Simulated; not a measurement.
A computed series for CdGa2Se4: response to strain

Take CdGa$_{2}$Se$_{4}$ (space group I-4, No. 82; a = 5.7263 Å, c = 10.7810 Å) as the base. Axes: x, y, z lie along a, b, c of the conventional cell.

Strains are applied to the cell and any free atomic positions relax.

Level of theory: plane-wave PAW DFT at the PBEsol level (unnamed code 420 eV), no spin-orbit coupling.

```tsv
variant	electron mass	band gap	shortest interatomic distance	largest internal atomic displacement
base	0.18 mₑ along c, 0.11 mₑ across (at Γ)	1.37 eV	2.422 Å	–
uniaxial strain ε_xx = +0.75 %	0.18 mₑ along z, 0.11 mₑ across (at Γ)	1.35 eV	2.424 Å	0.011 Å
uniaxial strain ε_xx = +1.50 %	0.18 mₑ along z, 0.12 mₑ across (at Γ)	1.32 eV	2.426 Å	0.021 Å
uniaxial strain ε_xx = +2.25 %	0.17 mₑ along z, 0.12 mₑ across (at Γ)	1.30 eV	2.428 Å	0.033 Å
uniaxial strain ε_xx = +3.00 %	–	1.28 eV	2.429 Å	0.044 Å
```

Effective masses come from finite differences of ±0.01 Å⁻¹. Whether these cells are dynamically stable was not tested.
